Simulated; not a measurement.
Base system: CuI in the zinc blende structure (space group F-43m, No. 216).

```
CELL_PARAMETERS angstrom
      0.00000     2.96952     2.96952
      2.96952     0.00000     2.96952
      2.96952     2.96952     0.00000
ATOMIC_POSITIONS crystal
  I  0.75000 0.75000 0.75000
  Cu 0.00000 0.00000 0.00000
```

Cartesian axes are those of the cell as printed.

Computed with an electronic-structure code, PBEsol, PAW, cutoff 420 eV, without spin-orbit coupling, earlier PAW set.

For the base:

| Quantity | Result |
|---|---|
| Valley order | Γ 1.17 eV; L along ⟨111⟩ 2.11 eV; X along ⟨100⟩ 2.47 eV |
| Valence-band top at Γ | 0.00, 0.00, 0.00 eV |

Perturbation: a pure shear with ε_xz = ε_zx = 0.0053; the atoms relax in the strained cell.

Problem. What does the calculation give for the stress after the change?

Solution. The stress (xx, yy, zz, yz, xz, xy; compression positive) is (-0.01, -0.01, -0.01, 0.00, -0.26, 0.00) GPa.

Problem. Predict the new valley order.

Solution. The valley order (the lowest conduction-band minima on the path, energy above the VBM, named in the base's zone) changes from Γ 1.17 eV; L along ⟨111⟩ 2.11 eV; X along ⟨100⟩ 2.47 eV to Γ 1.16 eV; L along [11-1] 2.07 eV; L along [1-11] 2.14 eV; X along [010] 2.45 eV.

Problem. Estimate the effect on the valence-band top at Γ.

Solution. The valence-band top at Γ (three highest levels, from the VBM) goes from 0.00, 0.00, 0.00 eV to 0.00, -0.01, -0.02 eV.

With I present, leaving out spin-orbit coupling can change the band edges. The levels and masses belong to the bands next to the band gap. No phonon test of stability was made. The final runs are not spin-polarised.
